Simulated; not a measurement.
## Al3Pt2 (P-3m1, No. 164; structure not from a measured cell): properties by level of theory

```
level (code)           equilibrium lattice constant a (Å)  lattice parameter c (Å)
---------------------  ----------------------------------  -----------------------
LDA                                        4.173                    5.150
PBE-D3(BJ)                                 4.191                    5.188
r²SCAN+rVV10                               4.200                        …
```

**Question.** What belongs in the gaps?

**Answer.** 
- r²SCAN+rVV10, lattice parameter c (Å): 5.181

Caveats: the relaxation could not lower the start's symmetry, so the cell can be a saddle point above a distorted one (LDA, PBE-D3(BJ), r²SCAN+rVV10). The program's density-functional and Hartree–Fock values are scalar-relativistic unless marked +SOC, with PAW data made under PBE.

The crystal itself was run without spin with r²SCAN+rVV10; a magnetic state was not tried in these runs.

Static lattice: no zero-point or thermal effects.
